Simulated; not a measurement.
Ru vacancy + Cr on the Ru site (V_Ru+Cr_Ru) (hcp Ru host)

These are PBE, PAW (plane waves to 420 eV) values and carry that method's errors. Details: 48-site cell; 4×4×4 shifted k-points; start: the Ru site; Ru 2.72 Å away; no Hubbard U; not converged in cell size; the relaxation kept the symmetry of the starting site; relaxed from one start, so a lower configuration may exist; flagged in the runs: a host that isn't quite at rest in this cell.

Neighbours after relaxation, in Å: of the emptied site: Ru 2.62, Ru 2.62, Ru 2.63, Ru 2.63, Ru 2.63, Ru 2.63, Ru 2.70, Ru 2.71 (the shell may go on); of the Cr atom: Ru 2.63, Ru 2.63, Ru 2.64, Ru 2.64, Ru 2.65, Ru 2.65, Ru 2.68, Ru 2.69 (the shell may go on).

Formation energies E_f are those of the neutral cell. Chemical conditions: host crystal and elements as references (Δμ(Ru) = 0.00 eV, Δμ(Cr) = 0.00 eV; Cr taken from its element, since no compound that bounds it was computed at this level; only phases computed here count, gases as isolated molecules at 0 K). Reference phases: Cr: bcc Cr, antiferromagnetic, Ru: hcp Ru.

The name describes the start; the neighbours show where the atoms ended.

```csv
charge,moment (μB),largest move off a lattice site (Å),"E_f, host crystal and elements as references (eV)"
0,0.0,0.04,2.85
```

Starting moments that weren't kept: charge 0 began with 4 μB and ended with 0.0.

Flagged in the runs: a host that isn't quite at rest in this cell.

All states together cost about 7 core-hours (a rough figure).
